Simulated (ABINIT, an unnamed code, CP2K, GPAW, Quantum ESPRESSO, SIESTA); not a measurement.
**Code comparison for Ba (Im-3m, 1 atom in the cell)**

Self-consistent single point, at a second geometry (lattice scaled by 0.98). First geometry:

```yaml
crystal:
  lattice:
    - [-2.51502, 2.51502, 2.51502]
    - [2.51502, -2.51502, 2.51502]
    - [2.51502, 2.51502, -2.51502]
  atoms:
    - { symbol: Ba, position: [0.00000, 0.00000, 0.00000] }
```

Shared settings, as the unnamed code writes them: kpoints.mp_grid.grid = 12 12 12; scf.occupations.method = gaussian; scf.occupations.width = 0.1 eV. Potentials and cutoffs stand in the table.

```
code                                                                                                                                model  ΔF from the first geometry (meV/atom)  pressure (GPa)       cutoff
----------------  -----------------------------------------------------------------------------------------------------------------------  -------------------------------------  --------------  -----------
CP2K                                                              PBE, GPW, DZVP-MOLOPT-PBE-GTH basis, GTH-PBE potentials (POTENTIAL_UZH)                                   12.8            0.83  grid 500 Ry
ABINIT                                                           PBE, norm-conserving pseudopotentials (PseudoDojo nc-sr-05 PBE standard)                                    4.9            0.49        56 Ry
SIESTA            GGA PBE, numerical atomic orbitals TZP, PseudoDojo PBE standard norm-conserving potentials (rewritten from UPF to PSML)                                  142.6            7.02  grid 300 Ry
Quantum ESPRESSO                                                          PBE, PseudoDojo standard norm-conserving (PBE) pseudopotentials                                    4.9            0.49        60 Ry
unnamed                                                                                                            PBE, default PAW files                                    5.0            0.50      default
GPAW                                                                                         PBE, GPAW PAW datasets PBE (gpaw-data 1.0.1)                                    6.3            0.56       550 eV
```

The spread over the programs that give each value: ΔF from the first geometry within 137.7 meV/atom; pressure within 6.53 GPa.

CP2K and SIESTA use small atom-centred bases, whose incompleteness enters pressures, forces and empty levels differently from a plane-wave cutoff. SIESTA's automatic TZP basis for Ba holds only 5s, 6s, 5p and 6p orbitals. It has no 5d orbitals, which matter for the bonding in barium metal, so its row shows an unsuitable basis and not the compression of barium. The unnamed code's pressure is given at a fixed set of plane waves, as the other plane-wave codes print theirs. In the pressure, SIESTA (by 6.53) lies more than 1 GPa from the median of the plane-wave programs.

The starting cell has typed, rounded lattice constants, without a prior relaxation at this level. Its lattice was rescaled by a random factor within 2.5 % of one. For this run, on top of that: lattice scaled by 0.98.

Left out of this page: Elk and FLEUR (not drawn, or without a comparable value).

Keys are those of the unnamed code.
